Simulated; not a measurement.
The parent structure is KTaO$_{3}$ in the cubic perovskite structure (space group Pm-3m, No. 221; a = 3.990 Å). Axes: x, y, z lie along the cube axes.

All numbers come from r2SCAN, without spin-orbit coupling.

The change: uniaxial strain ε_yy = +4.86 %, all other strain components held at zero, cell fixed. The atoms stay at their centrosymmetric sites, where symmetry (P4/mmm) makes the forces vanish, so a polar off-centring, which stretching can favour in this incipient ferroelectric, is left out.

### Question
Predict the stress tensor and what it implies for the stiffness.

### Answer
Stress of the strained cell less that of the base (GPa, compression positive):
```
  -3.57    0.00    0.00
   0.00  -17.41    0.00
   0.00    0.00   -3.57
```

Then −Δσ_ii/ε with ε = 0.0486 gives secant stiffness values (nonlinear terms included at this strain): C22 ≈ 358 GPa, C12 ≈ 73 GPa and C23 ≈ 73 GPa.

As a check, the harmonic strain energy −½ V₀ Δσ:ε is 34 meV/atom; the computed energy rise is 37 meV/atom.

No phonon test of stability was made.
